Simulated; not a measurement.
Take RuSi (space group P2_13, No. 198; a = 4.690 Å) as the base.

Now apply this change: full substitution Si → Pb; the structure is relaxed again.

Levels (PAW): PBEsol (420 eV, no spin-orbit coupling); r2SCAN (500 eV, without spin-orbit coupling); HSE06 (420 eV, without spin-orbit coupling).

One geometry, relaxed with PBEsol, under each level:

```json
[
 {"level": "PBEsol", "band gap": "zero", "pressure": "0.0 GPa"},
 {"level": "r2SCAN", "band gap": "zero", "pressure": "3.0 GPa"},
 {"level": "HSE06", "band gap": "…", "pressure": "–"}
]
```

Problem. Give the withheld HSE06 results.

Solution. 
- HSE06, band gap: 0.39 eV

Single points use the geometry relaxed with PBEsol. Their cutoffs differ, which shifts pressures a little. HSE06 was run on a coarse 4×4×4 mesh and sampled there, at a few special points and at the semilocal edge points, so its gap can be too large. A hybrid on so coarse a mesh can even open a false gap in a metal, and no denser mesh was tried. With Pb present, leaving out spin-orbit coupling can change the band edges. Whether these cells are dynamically stable was not tested. As relaxed here, RuPb is a hypothetical phase, not in the database extracts checked. All final runs are without spin polarisation. In r2SCAN, RuPb has a high density of states at the Fermi level and may be magnetic. Gaps under 0.05 eV, about the width of the smearing, are given as zero. A zero or small gap of RuSi can be the functional's error rather than a property of the material.
